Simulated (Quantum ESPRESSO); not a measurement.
# A series of runs on ZnS (P6_3mc, 20 atoms in the cell)

```
CELL_PARAMETERS angstrom
      3.88613     0.00000     0.00000
     -1.94307     3.36549     0.00000
      0.00000     0.00000    31.78705
ATOMIC_POSITIONS crystal
  Zn 0.66667 0.33333 0.20000
  Zn 0.33333 0.66667 0.70000
  Zn 0.00000 0.00000 0.80000
  Zn 0.00000 0.00000 0.30000
  Zn 0.66667 0.33333 0.90000
  Zn 0.33333 0.66667 0.40000
  Zn 0.33333 0.66667 0.10010
  Zn 0.66667 0.33333 0.60010
  Zn 0.00000 0.00000 0.00010
  Zn 0.00000 0.00000 0.50010
  S  0.66667 0.33333 0.27490
  S  0.33333 0.66667 0.77490
  S  0.00000 0.00000 0.07500
  S  0.00000 0.00000 0.57500
  S  0.66667 0.33333 0.67500
  S  0.33333 0.66667 0.17500
  S  0.00000 0.00000 0.87490
  S  0.00000 0.00000 0.37490
  S  0.33333 0.66667 0.47510
  S  0.66667 0.33333 0.97510
```

Base run A: Quantum ESPRESSO 7.5 with PBE, PSlibrary PAW (PBE) pseudopotentials, self-consistent single point.

Its settings: ecutwfc = 50 Ry; ecutrho = 300 Ry; occupations = smearing; smearing = gauss; degauss = 0.0036749 Ry; potentials = {Zn: Zn.pbe-dn-kjpaw_psl.1.0.0.UPF, S: S.pbe-n-kjpaw_psl.1.0.0.UPF}; K_POINTS = automatic 5 5 1 0 0 0; conv_thr = 1e-10 Ry; mixing_beta = 0.7.

The starting cell comes from a database of computed structures (which also holds hypothetical and non-ambient phases and stackings), without a prior relaxation at this level. Its lattice was rescaled by a random factor within 2.5 % of one.

Absolute energies have different zeros for different potentials, functionals, Hubbard and dispersion terms and are not compared across them.

Run A gave: pressure (GPa) -2.76; largest force (eV/Å) 0.015; gap on the mesh (eV) 1.878.

Runs:
- B: pseudopotentials: {Zn: Zn.pbe-dn-kjpaw_psl.1.0.0.UPF, S: S.pbe-n-kjpaw_psl.1.0.0.UPF} → {Zn: Zn.pz-dn-kjpaw_psl.1.0.0.UPF, S: S.pz-n-kjpaw_psl.1.0.0.UPF} [LDA (PZ)]
- C: input_dft: default → pbesol [PBEsol]
- D: input_dft: default → rpbe [RPBE]
- E: input_dft: default → revpbe [revPBE]
- F: input_dft: default → blyp [BLYP]
- G: input_dft: default → wc [Wu-Cohen GGA]
- H: input_dft: default → pw91 [PW91]
- I: input_dft: default → vdw-df2 [vdW-DF2]
- J: input_dft: default → vdw-df-cx [vdW-DF-cx]
- K: input_dft: default → rvv10 [rVV10]

**Question.** What does run J change against A?

**Answer.** The pressure goes from -2.76 to -5.54 GPa, the largest force moves little (0.015 to 0.014 eV/Å) and the gap on the mesh goes from 1.878 to 1.778 eV.

**Question.** What does run H change against A?

**Answer.** The pressure goes from -2.76 to -2.97 GPa, the largest force stays at 0.015 eV/Å and the gap on the mesh goes from 1.878 to 1.847 eV.

**Question.** What does run C change against A?

**Answer.** The pressure goes from -2.76 to -6.02 GPa, the largest force hardly changes (0.015 to 0.013 eV/Å) and the gap on the mesh goes from 1.878 to 1.748 eV.

| run | pressure (GPa) | largest force (eV/Å) | gap on the mesh (eV) |
|---|---|---|---|
| A | -2.76 | 0.015 | 1.878 |
| B | -8.33 | 0.013 | 1.624 |
| C | -6.02 | 0.013 | 1.748 |
| D | -0.39 | 0.019 | 2.048 |
| E | -1.03 | 0.018 | 2.004 |
| F | 0.76 | 0.015 | 1.852 |
| G | -5.99 | 0.013 | 1.719 |
| H | -2.97 | 0.015 | 1.847 |
| I | 1.75 | 0.024 | 1.693 |
| J | -5.54 | 0.014 | 1.778 |
| K | -2.22 | 0.016 | 1.649 |
